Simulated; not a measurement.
**CsSnI3: response to strain**

Start from CsSnI₃ in the cubic perovskite structure (space group Pm-3m, No. 221).

```xyz
5
Lattice="6.2713 0.0000 0.0000 0.0000 6.2713 0.0000 0.0000 0.0000 6.2713" Properties=species:S:1:pos:R:3 pbc="T T T"
Cs     0.0000     0.0000     0.0000
Sn     3.1357     3.1357     3.1357
I      0.0000     3.1357     3.1357
I      3.1357     3.1357     0.0000
I      3.1357     0.0000     3.1357
```

Cartesian axes are those of the cell as printed.

Strains are applied to the cell and any free atomic positions relax; under biaxial strain the out-of-plane vector relaxes too; under stress the whole cell relaxes.

The values are results of plane-wave PAW DFT at the PBE level (unnamed code 420 eV), without spin-orbit coupling, not measurements.

Notes on the quantities. energy relative to the base: free energy F.

| change | band gap | energy relative to the base | shortest interatomic distance |
|---|---|---|---|
| base | 0.45 eV | 0 meV/atom | 3.136 Å |
| biaxial strain +1.51 %, plane normal [001], relaxed out of plane | ? | ? | ? |
| uniaxial strain ε_xx = +5.48 % | 0.45 eV | +12 meV/atom | 3.136 Å |
| uniaxial strain ε_yy = +2.74 % | 0.45 eV | +2.9 meV/atom | 3.136 Å |
| uniaxial stress, 8 GPa compression along z | zero | +126 meV/atom | 2.767 Å |
| uniaxial stress, 5 GPa compression along z | zero | +58 meV/atom | 2.869 Å |
| tensor shear ε_xy = −1.29 % | 0.43 eV | +0.5 meV/atom | 3.136 Å |
| uniaxial stress, 5 GPa compression along x | zero | +58 meV/atom | 2.869 Å |

Task: Complete the table.

Result: 
- biaxial strain +1.51 %, plane normal [001], relaxed out of plane, band gap: 0.53 eV
- biaxial strain +1.51 %, plane normal [001], relaxed out of plane, energy relative to the base: +1.8 meV/atom
- biaxial strain +1.51 %, plane normal [001], relaxed out of plane, shortest interatomic distance: 3.131 Å

A case with no gap was solved on a k-mesh chosen for an insulator, which is coarse for it. With I present, leaving out spin-orbit coupling can change the band edges. Stability under load was not tested beyond the relaxation. All final runs are without spin polarisation. Many cubic perovskites are stable only at high temperature; tilts and polar distortions were not tested. A zero or small gap of CsSnI3 under uniaxial stress, 8 GPa compression along z, CsSnI3 under uniaxial stress, 5 GPa compression along z and CsSnI3 under uniaxial stress, 5 GPa compression along x can be the functional's error rather than a property of the material.
